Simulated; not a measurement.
zinc blende InSb, (001) cell, strained to GaSb (held in plane at the lattice of GaSb): strain -6.24 and -6.24 % in plane, +6.20 % along the normal after relaxing.

```
CELL_PARAMETERS angstrom
      4.39963     0.00000     0.00000
      0.00000     4.39963     0.00000
      0.00000     0.00000     7.04753
ATOMIC_POSITIONS crystal
  In 0.00000 0.00000 0.00000
  Sb 0.50000 0.00000 0.25000
  In 0.50000 0.50000 0.50000
  Sb 0.00000 0.50000 0.75000
```

Values marked by level come from PBE (plane waves to 420 eV, PAW); r2SCAN (plane waves to 500 eV, PAW); HSE06 (plane waves to 420 eV, PAW). Geometries and values that name no level are of the first. No spin–orbit coupling; with elements this heavy it can move edges by tenths of an eV. Its k-point mesh 7×7×5, Fermi–Dirac width 0.01 eV. HSE06 ran on meshes of its own (5×5×3); its edges and gaps are taken over the mesh and over extra points off it, mostly where PBE has its edges.

All levels ran on one geometry.

```csv
level,mesh,gap (eV),valence edge over the mean potential (eV),conduction edge (eV)
PBE,7×7×5,"closed, bands overlapping by 0.1",–,–
r2SCAN,7×7×5,under 0.05,–,–
HSE06,5×5×3,?,–,–
```

Task: Some entries are withheld; supply them.

Result: 
- HSE06, gap (eV): 0.09
